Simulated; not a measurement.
## Y: response to strain

Take Y in the hcp (Mg type) structure (space group P6_3/mmc, No. 194; a = 3.6524 Å, c = 5.7030 Å; relaxed with 0.1 eV smearing) as the base. Axes: x lies along a and z along c of the hexagonal cell.

Strains are applied to the cell and any free atomic positions relax; under biaxial strain the out-of-plane vector relaxes too; under stress the whole cell relaxes.

The values are results of plane-wave PAW DFT at the PBE level (unnamed code 420 eV), no spin-orbit coupling, earlier PAW set, not measurements.

Notes on the quantities. pressure: mean of the normal stresses, compression positive.

| variant | pressure | shortest interatomic distance |
|---|---|---|
| base | 0.0 GPa | 3.547 Å |
| biaxial strain −3.02 %, plane normal [001], relaxed out of plane | 1.8 GPa | 3.542 Å |
| biaxial strain −2.54 %, plane normal [001], relaxed out of plane | 1.5 GPa | 3.549 Å |
| biaxial strain −0.72 %, plane normal [001], relaxed out of plane | 0.4 GPa | 3.547 Å |
| biaxial strain +1.21 %, plane normal [001], relaxed out of plane | -0.7 GPa | 3.547 Å |
| isotropic strain −5.91 % | 9.6 GPa | 3.337 Å |
| isotropic strain −1.40 % | 1.8 GPa | 3.497 Å |
| isotropic strain +5.32 % | -4.9 GPa | 3.735 Å |
| tensor shear ε_xy = −0.82 % | 0.0 GPa | 3.544 Å |
| uniaxial stress, 0.5 GPa compression along z | – | 3.532 Å |

Stability under load was not tested beyond the relaxation. The final runs are not spin-polarised.
